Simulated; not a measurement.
How the band gap of SrTiS3 (model structure, from the cubic perovskite type, Pm-3m, No. 221) moves with the method

No measured value is used here.

| level (code) | value (eV) |
|---|---|
| LDA | 0.00 |
| PBE+SOC | 0.00 |
| PBEsol+SOC | 0.00 |
| HSE06 | ? |

### Question
What belongs in the gaps?

### Answer

- HSE06, value (eV): 0.17

Computed values are for a static lattice. Spin–orbit coupling is included only where a level's name says +SOC; with heavier elements it mostly lowers gaps and can invert bands. A gap of zero means that the bands touch or overlap; how far they overlap is not shown.  HSE06: PBE has no gap here, and a hybrid on a coarse mesh can open a false one. Values are at the PBEsol cell. Cutoffs and k meshes differ between the levels. The program's density-functional and Hartree–Fock values are scalar-relativistic unless marked +SOC, with PAW data made under PBE.

A model structure was made by putting elements into a prototype or built by hand; it is no filed structure, need not be a known phase, and can be a saddle point held by its symmetry.
